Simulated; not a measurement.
A run: ZrSiO4 with a change (biaxial strain +0.89 %, plane normal [001], relaxed out of plane); PBEsol (PAW, spin-orbit coupling left out).

Input:

Input:
```yaml
crystal:
  lattice:
    - [6.6751888045, 0, 0]
    - [0, 6.6751888045, 0]
    - [3.3375944023, -3.3375944023, 2.9750394108]
  atoms:
    - { symbol: O, position: [0.4966704017, 0.3189708642, 0.6379417283] }
    - { symbol: O, position: [0.7533295983, 0.9310291358, 0.8620582716] }
    - { symbol: O, position: [0.38461213, 0.9310291358, 0.8620582717] }
    - { symbol: O, position: [0.86538787, 0.3189708642, 0.6379417283] }
    - { symbol: O, position: [0.3189708642, 0.4966704017, 0.3620582716] }
    - { symbol: O, position: [0.9310291358, 0.38461213, 0.1379417284] }
    - { symbol: O, position: [0.9310291358, 0.7533295983, 0.1379417284] }
    - { symbol: O, position: [0.3189708642, 0.86538787, 0.3620582717] }
    - { symbol: Si, position: [0.5, 0.5, 0] }
    - { symbol: Si, position: [0.75, 0.75, 0.5] }
    - { symbol: Zr, position: [0.25, 0.25, 0.5] }
    - { symbol: Zr, position: [0, 0, 0] }
basis: { ecutwfc: 420, ecutrho_ratio: 4, xc_grid: 2, fft_grid_basis: typed }
kpoints: { mp_grid: { grid: [6, 6, 6] } }
hamiltonian:
  xc: pbesol
  dispersion: none
  pseudopotentials: { kind: paw }
scf: { occupations: { method: fermi_dirac, width: 0.05 } }
relax: { f_tol: 0.005, max_steps: 50, cell: { stress_tol: 0.01, fix: [a, b, gamma] } }
output: { forces: true, stress: true }
checkpoint: { write: state.ck, write_every: 1000 }
```

Output (explanatory and most iteration lines left out):

```
Relaxation: its limit of steps is 50 (relax.max_steps)
Pseudopotential: O, paw, valence charge 6
Pseudopotential: Si, paw, valence charge 4
Pseudopotential: Zr, paw, valence charge 12
Crystal: 12 atoms, lattice volume = 132.562 Å³
Basis set: ecut = 420 eV, 2577 PW (Γ), exchange–correlation on 90×90×80 points (8 copies of the dense FFT grid, shifted against one another)
Bands: 52, of which v1, the nominal top of the filled ones, is band 40 counted from 1 (39 counted from 0)
Symmetry: 16 space group operations
Space group: I41/amd (ITA 141), of the structure as read, at distance tolerance 5.1e-5 Å
k-points: 30 of 216
Functional: x = pbesol(κ = 0.804, μ = 0.12345679012345678), c = pbesol(β = 0.046)
SCF iter   1: F=—  HF=-14005.270431 eV  |F-HF|=—  |Δ(HF+E_count)|=         —  Δρ=1.65e-2  dr2=2.96e-1  ethr=1.77e-3  ⟨swp⟩=6.5  Hψ=6560  notcnv=0  defer=1
SCF iter   2: F=—  HF=-14005.193414 eV  |F-HF|=—  |Δ(HF+E_count)|=   7.70e-2  Δρ=3.09e-3  dr2=6.26e-3  ethr=3.70e-4  ⟨swp⟩=2.0  Hψ=2725  notcnv=0  defer=156
SCF 1 converged in 7 iterations: F = -14005.193541 eV  dr2 = 5.88e-9
relax step   1: F+E_penalty+E_count = -14005.19354103 eV  Δ(F+E_penalty+E_count) = +0.000e0 eV  max|allowed force component| = 1.217e-1 eV/Å  Δτ_max = 0.0000 Å  P = -2.698 GPa  Ω = 132.562 Å³  fix = [a, b, gamma]  reactions: a -3.733, b -3.733 GPa  (7 SCF iters, dr2 threshold 1.00e-7 eV, accepted)
[... steps on the carried basis left out ...]
relax step   8: F+E_penalty+E_count = -14005.19645897 eV  Δ(F+E_penalty+E_count) = -5.120e-5 eV  max|allowed force component| = 2.192e-5 eV/Å  Δτ_max = 0.0000 Å  P = -2.118 GPa  Ω = 132.425 Å³  energy of the carried Pulay correction = +4.964e-5 eV  fix = [a, b, gamma]  reactions: a -3.176, b -3.176 GPa  (4 SCF iters, dr2 threshold 4.52e-9 eV, accepted)
Crystal: 12 atoms, lattice volume = 132.425 Å³
SCF iter   1: F=—  HF=-14005.196256 eV  |F-HF|=—  |Δ(HF+E_count)|=         —  Δρ=2.83e-6  dr2=4.90e-9  ethr=5.76e-7  ⟨swp⟩=3.1  Hψ=10333  notcnv=0
SCF iter   2: F=—  HF=-14005.196374 eV  |F-HF|=—  |Δ(HF+E_count)|=   1.18e-4  Δρ=1.23e-6  dr2=1.70e-9  ethr=6.13e-12  ⟨swp⟩=4.0  Hψ=4176  notcnv=0
SCF 9 converged in 6 iterations: F = -14005.196374 eV  dr2 = 2.19e-12
SCF converged after 6 iterations
Free energy (F): -14005.196374 eV
Internal energy: -14005.196374 eV  (E = F + TS)
E sigma→0 (E₀):  -14005.196374 eV
Fermi energy:    10.047173 eV
--- Forces (eV/Å), atoms counted from 1 ---
  atom   1  O      0.00000945    -0.00000000     0.00001604
  atom   2  O     -0.00000945     0.00000000    -0.00001604
  atom   3  O      0.00000945     0.00000000    -0.00001604
  atom   4  O     -0.00000945    -0.00000000     0.00001604
  atom   5  O     -0.00000000     0.00000945    -0.00001604
  atom   6  O      0.00000000     0.00000945     0.00001604
  atom   7  O      0.00000000    -0.00000945     0.00001604
  atom   8  O     -0.00000000    -0.00000945    -0.00001604
  atom   9  Si    -0.00000000    -0.00000000     0.00000000
  atom  10  Si     0.00000000     0.00000000    -0.00000000
  atom  11  Zr    -0.00000000    -0.00000000    -0.00000000
  atom  12  Zr     0.00000000     0.00000000     0.00000000
--- Stress (GPa, compression-positive) ---
       -3.176369       0.000000       0.000000
        0.000000      -3.176369      -0.000000
        0.000000      -0.000000      -0.001359
  P = ⅓ Tr σ = -2.1180 GPa (-21.180 kbar)
--- Relaxed structure (7 steps of the walk, 6 accepted, 2 SCFs on fresh bases) ---
  cell:  # Å, volume = 132.4253 Å³
    - [6.6751888045, 2.356892497951764e-22, -5.609332131346268e-11]
    - [2.356892555831677e-22, 6.6751888045, 5.6093322002242314e-11]
    - [3.3375944022749744, -3.3375944022749744, 2.971965786016218]
  atoms:
    - { symbol: O, position: [0.4981080495888027, 0.3183273173950052, 0.6366546347900104] }
    - { symbol: O, position: [0.7518919504111974, 0.9316726826049948, 0.8633453652099896] }
    - { symbol: O, position: [0.38476268437881306, 0.9316726826049948, 0.8633453652099894] }
    - { symbol: O, position: [0.8652373156211872, 0.31832731739500525, 0.6366546347900103] }
    - { symbol: O, position: [0.31832731739500525, 0.4981080495888026, 0.36334536520998967] }
    - { symbol: O, position: [0.931672682604995, 0.3847626843788129, 0.13665463479001036] }
    - { symbol: O, position: [0.931672682604995, 0.7518919504111974, 0.13665463479001036] }
    - { symbol: O, position: [0.3183273173950053, 0.8652373156211874, 0.3633453652099897] }
    - { symbol: Si, position: [0.5, 0.5, 2.429552459500226e-20] }
    - { symbol: Si, position: [0.75, 0.7500000000000001, 0.5] }
    - { symbol: Zr, position: [0.25, 0.25000000000000006, 0.5] }
    - { symbol: Zr, position: [-2.3398918189379153e-20, 2.384304275306085e-20, 2.4295525151259605e-20] }
```

Whether these cells are dynamically stable was not tested. The cell was made from ZrSiO$_{4}$ (space group I4_1/amd, No. 141) by this change: biaxial strain +0.89 %, plane normal [001], relaxed out of plane.
